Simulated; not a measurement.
Step 7 of a relaxation of a melt-quenched model of amorphous Zr$_{20}$O$_{43}$Ga$_{2}$. It is a model cell: composition and starting density were chosen by hand, and all elements were melted together.

```yaml
crystal:
  lattice:
    - [9.48607, 0.02261, 0.23086]
    - [0.02261, 9.20505, 0.25639]
    - [0.23086, 0.25639, 9.38393]
  atoms:
    - { symbol: Zr, position: [0.89221, 0.56217, 0.68192] }
    - { symbol: Zr, position: [0.21935, 0.92320, 0.41201] }
    - { symbol: Zr, position: [0.42091, 0.68019, 0.85631] }
    - { symbol: Zr, position: [0.07797, 0.55220, 0.95288] }
    - { symbol: Zr, position: [0.09832, 0.91468, 0.77392] }
    - { symbol: Zr, position: [0.01564, 0.61791, 0.29964] }
    - { symbol: Zr, position: [0.02433, 0.24083, 0.46951] }
    - { symbol: Zr, position: [0.69271, 0.24587, 0.60857] }
    - { symbol: Zr, position: [0.59164, 0.63236, 0.49554] }
    - { symbol: Zr, position: [0.36046, 0.57653, 0.23997] }
    - { symbol: Zr, position: [0.51946, 0.31724, 0.99772] }
    - { symbol: Zr, position: [0.30952, 0.43874, 0.64995] }
    - { symbol: Zr, position: [0.39231, 0.05790, 0.68974] }
    - { symbol: Zr, position: [0.90653, 0.93122, 0.09624] }
    - { symbol: Zr, position: [0.71639, 0.86957, 0.79683] }
    - { symbol: Zr, position: [0.47978, 0.95923, 0.06782] }
    - { symbol: Zr, position: [0.89903, 0.24843, 0.90186] }
    - { symbol: Zr, position: [0.19957, 0.16216, 0.10478] }
    - { symbol: Zr, position: [0.87179, 0.88114, 0.45083] }
    - { symbol: Zr, position: [0.68925, 0.65895, 0.14333] }
    - { symbol: O, position: [0.46251, 0.27687, 0.66197] }
    - { symbol: O, position: [0.63090, 0.04583, 0.67853] }
    - { symbol: O, position: [0.91868, 0.75907, 0.77731] }
    - { symbol: O, position: [0.83268, 0.12315, 0.45777] }
    - { symbol: O, position: [0.12250, 0.12472, 0.31186] }
    - { symbol: O, position: [0.19803, 0.73622, 0.88396] }
    - { symbol: O, position: [0.60293, 0.46781, 0.11992] }
    - { symbol: O, position: [0.78746, 0.65648, 0.33257] }
    - { symbol: O, position: [0.53423, 0.71301, 0.30272] }
    - { symbol: O, position: [0.03838, 0.97093, 0.55455] }
    - { symbol: O, position: [0.38141, 0.14118, 0.96448] }
    - { symbol: O, position: [0.69530, 0.86564, 0.02912] }
    - { symbol: O, position: [0.76670, 0.94839, 0.27411] }
    - { symbol: O, position: [0.37293, 0.07647, 0.46594] }
    - { symbol: O, position: [0.11373, 0.50749, 0.72938] }
    - { symbol: O, position: [0.19464, 0.11004, 0.75594] }
    - { symbol: O, position: [0.63846, 0.66484, 0.83573] }
    - { symbol: O, position: [0.71598, 0.47855, 0.58707] }
    - { symbol: O, position: [0.23490, 0.69882, 0.36329] }
    - { symbol: O, position: [0.70775, 0.79352, 0.58050] }
    - { symbol: O, position: [0.09754, 0.99812, 0.01131] }
    - { symbol: O, position: [0.90872, 0.29319, 0.66589] }
    - { symbol: O, position: [0.44414, 0.71572, 0.06987] }
    - { symbol: O, position: [0.09260, 0.31877, 0.98658] }
    - { symbol: O, position: [0.27727, 0.87740, 0.63011] }
    - { symbol: O, position: [0.31819, 0.97067, 0.20444] }
    - { symbol: O, position: [0.97648, 0.68341, 0.51079] }
    - { symbol: O, position: [0.88437, 0.47651, 0.89784] }
    - { symbol: O, position: [0.42265, 0.62902, 0.64142] }
    - { symbol: O, position: [0.88202, 0.01655, 0.85977] }
    - { symbol: O, position: [0.61057, 0.25168, 0.40070] }
    - { symbol: O, position: [0.37746, 0.45971, 0.88759] }
    - { symbol: O, position: [0.47314, 0.90488, 0.85002] }
    - { symbol: O, position: [0.92234, 0.68572, 0.08928] }
    - { symbol: O, position: [0.96518, 0.40620, 0.35048] }
    - { symbol: O, position: [0.16945, 0.55137, 0.14721] }
    - { symbol: O, position: [0.35221, 0.32180, 0.19440] }
    - { symbol: O, position: [0.86686, 0.16433, 0.11221] }
    - { symbol: O, position: [0.43356, 0.47341, 0.42900] }
    - { symbol: O, position: [0.21687, 0.32479, 0.50381] }
    - { symbol: O, position: [0.02233, 0.85676, 0.28363] }
    - { symbol: O, position: [0.58498, 0.13362, 0.13220] }
    - { symbol: O, position: [0.68594, 0.27488, 0.86058] }
    - { symbol: Ga, position: [0.72739, 0.15386, 0.26990] }
    - { symbol: Ga, position: [0.40921, 0.26654, 0.38250] }
```

These are PBE, scalar-relativistic without spin-orbit coupling (plane waves to 420 eV, PAW) values and carry that method's errors. Sampling: the zone centre alone; Fermi-Dirac width 0.02 eV; no spin polarisation.

### Question
List the forces that the calculation returns.

### Answer

```tsv
atom	Fx	Fy	Fz
Zr1	0.14	-0.32	0.07
Zr2	-0.09	0.07	-0.14
Zr3	0.08	0.13	-0.14
Zr4	0.03	-0.09	-0.15
Zr5	-0.08	0.04	-0.04
Zr6	-0.26	0.24	-0.01
Zr7	0.14	-0.36	0.09
Zr8	0.01	-0.09	-0.22
Zr9	0.33	-0.13	-0.30
Zr10	0.28	-0.04	-0.01
Zr11	0.09	-0.41	-0.16
Zr12	0.20	-0.11	-0.19
Zr13	0.03	0.10	-0.10
Zr14	-0.04	0.22	0.23
Zr15	0.03	0.12	-0.04
Zr16	0.09	0.02	0.07
Zr17	0.10	-0.21	-0.07
Zr18	0.01	-0.06	0.10
Zr19	-0.42	0.68	-0.23
Zr20	-0.10	0.12	-0.24
O21	-0.11	0.01	0.06
O22	0.09	0.01	0.10
O23	0.02	0.01	-0.15
O24	-0.08	0.36	0.02
O25	0.02	0.10	-0.03
O26	-0.02	-0.07	-0.02
O27	-0.05	-0.02	0.16
O28	-0.08	-0.28	-0.05
O29	-0.01	0.04	-0.10
O30	0.19	0.17	0.01
O31	-0.01	0.02	0.16
O32	0.08	0.02	-0.12
O33	-0.26	-0.14	0.02
O34	0.04	0.13	-0.22
O35	-0.08	0.11	-0.03
O36	0.06	0.01	-0.01
O37	-0.17	0.05	0.32
O38	-0.02	0.12	0.18
O39	-0.09	-0.18	0.06
O40	-0.11	-0.05	0.03
O41	0.03	-0.09	-0.07
O42	0.04	0.05	0.20
O43	-0.11	-0.15	0.15
O44	0.02	0.14	-0.01
O45	-0.04	-0.14	0.14
O46	0.05	-0.08	0.07
O47	0.27	-0.79	0.14
O48	0.01	0.06	-0.09
O49	0.04	0.02	0.14
O50	0.03	0.03	0.00
O51	-0.02	0.09	-0.11
O52	-0.14	0.08	-0.07
O53	0.02	-0.13	0.09
O54	0.10	-0.12	0.09
O55	0.09	0.29	0.05
O56	-0.15	0.03	0.04
O57	-0.01	0.16	0.06
O58	0.03	0.08	-0.13
O59	-0.01	0.04	0.01
O60	0.11	0.01	0.05
O61	-0.02	0.12	-0.10
O62	-0.09	0.38	0.02
O63	-0.18	0.03	0.14
Ga64	-0.16	-0.37	0.11
Ga65	0.16	-0.12	0.13
```
(forces in eV/Å)
